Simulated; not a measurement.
Start of a relaxation of (BeTe)11/(MgS)7 zinc blende (111) superlattice on BeTe (MgS held in this type, which need not be the stable form):

```
CELL_PARAMETERS angstrom
      4.00496     0.00000     0.00000
     -2.00248     3.46840     0.00000
      0.00000     0.00000    59.13327
ATOMIC_POSITIONS crystal
  Be 0.00000 0.00000 0.00000
  Te 0.00000 0.00000 0.04147
  Be 0.33333 0.66667 0.05530
  Te 0.33333 0.66667 0.09677
  Be 0.66667 0.33333 0.11059
  Te 0.66667 0.33333 0.15207
  Be 0.00000 0.00000 0.16589
  Te 0.00000 0.00000 0.20736
  Be 0.33333 0.66667 0.22119
  Te 0.33333 0.66667 0.26266
  Be 0.66667 0.33333 0.27649
  Te 0.66667 0.33333 0.31796
  Be 0.00000 0.00000 0.33178
  Te 0.00000 0.00000 0.37326
  Be 0.33333 0.66667 0.38708
  Te 0.33333 0.66667 0.42855
  Be 0.66667 0.33333 0.44238
  Te 0.66667 0.33333 0.48385
  Be 0.00000 0.00000 0.49767
  Te 0.00000 0.00000 0.53915
  Be 0.33333 0.66667 0.55297
  Te 0.33333 0.66667 0.59444
  Mg 0.66667 0.33333 0.60835
  S  0.66667 0.33333 0.65032
  Mg 0.00000 0.00000 0.66431
  S  0.00000 0.00000 0.70628
  Mg 0.33333 0.66667 0.72028
  S  0.33333 0.66667 0.76225
  Mg 0.66667 0.33333 0.77624
  S  0.66667 0.33333 0.81821
  Mg 0.00000 0.00000 0.83220
  S  0.00000 0.00000 0.87417
  Mg 0.33333 0.66667 0.88816
  S  0.33333 0.66667 0.93013
  Mg 0.66667 0.33333 0.94412
  S  0.66667 0.33333 0.98609
```

Computed with PBE (plane waves to 420 eV, PAW). No spin–orbit coupling. Its k-point mesh 9×9×1, Fermi–Dirac width 0.01 eV.

Held fixed: cell quantities a, b, angles; free forces relaxed under 0.02 eV/Å.

**Question.** What does it relax into, and how much energy is released?

**Answer.** The energy falls by 0.864 eV, and the end has space group P3m1, which the start had and the run cannot lower.

```
CELL_PARAMETERS angstrom
      4.00496     0.00000     0.00000
     -2.00248     3.46840     0.00000
      0.00000     0.00000    59.31114
ATOMIC_POSITIONS crystal
  Be 0.00000 0.00000 0.99875
  Te 0.00000 0.00000 0.03992
  Be 0.33333 0.66667 0.05363
  Te 0.33333 0.66667 0.09493
  Be 0.66667 0.33333 0.10873
  Te 0.66667 0.33333 0.15004
  Be 0.00000 0.00000 0.16385
  Te 0.00000 0.00000 0.20515
  Be 0.33333 0.66667 0.21896
  Te 0.33333 0.66667 0.26027
  Be 0.66667 0.33333 0.27408
  Te 0.66667 0.33333 0.31539
  Be 0.00000 0.00000 0.32920
  Te 0.00000 0.00000 0.37050
  Be 0.33333 0.66667 0.38432
  Te 0.33333 0.66667 0.42561
  Be 0.66667 0.33333 0.43943
  Te 0.66667 0.33333 0.48073
  Be 0.00000 0.00000 0.49455
  Te 0.00000 0.00000 0.53587
  Be 0.33333 0.66667 0.54948
  Te 0.33333 0.66667 0.59064
  Mg 0.66667 0.33333 0.61332
  S  0.66667 0.33333 0.65478
  Mg 0.00000 0.00000 0.66891
  S  0.00000 0.00000 0.71043
  Mg 0.33333 0.66667 0.72463
  S  0.33333 0.66667 0.76615
  Mg 0.66667 0.33333 0.78035
  S  0.66667 0.33333 0.82187
  Mg 0.00000 0.00000 0.83607
  S  0.00000 0.00000 0.87759
  Mg 0.33333 0.66667 0.89180
  S  0.33333 0.66667 0.93333
  Mg 0.66667 0.33333 0.94750
  S  0.66667 0.33333 0.98926
```
